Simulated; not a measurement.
Pressure series in KBr

The reference is KBr in the rock salt structure (space group Fm-3m, No. 225).

```xyz
2
Lattice="0.0000 3.3526 3.3526 3.3526 0.0000 3.3526 3.3526 3.3526 0.0000" Properties=species:S:1:pos:R:3 pbc="T T T"
Br     0.0000     0.0000     0.0000
K      3.3526     3.3526     3.3526
```

Cell and atoms are relaxed at each pressure.

Levels (PAW): PBE (420 eV, no spin-orbit coupling); r2SCAN (500 eV, no SOC).

The base cell above is that of PBE; each level relaxes its own structures.

| case | band gap, PBE | band gap, r2SCAN |
|---|---|---|
| pressure −2 GPa | 3.65 eV | 4.55 eV |
| pressure −1 GPa | 4.09 eV | 4.86 eV |
| pressure 0.3 GPa | 4.37 eV | ___ |
| pressure 0.7 GPa | 4.43 eV | ___ |
| pressure 1.5 GPa | 4.55 eV | ___ |
| pressure 3 GPa | 4.74 eV | 5.49 eV |
| pressure 5 GPa | 4.95 eV | ___ |
| pressure 7.5 GPa | 5.17 eV | 5.91 eV |
| pressure 10 GPa | 5.33 eV | 5.79 eV |

Q: Some entries are withheld; estimate them.

A: 
- pressure 0.3 GPa, band gap, r2SCAN: 5.12 eV
- pressure 0.7 GPa, band gap, r2SCAN: 5.18 eV
- pressure 1.5 GPa, band gap, r2SCAN: 5.30 eV
- pressure 5 GPa, band gap, r2SCAN: 5.70 eV

PBE lies below r2SCAN in every row, by 0.46 eV to 0.90 eV. They disagree on the order of pressure 10 GPa and pressure 7.5 GPa.

Load acts through the strain it causes; cell and atoms are relaxed under it. No phonon test of stability was made. Every row keeps the rock salt structure, and no other phases were tried. Real KBr changes to the CsCl structure below 3 GPa, so the rows from 3 GPa up describe a phase that is no longer the stable one.
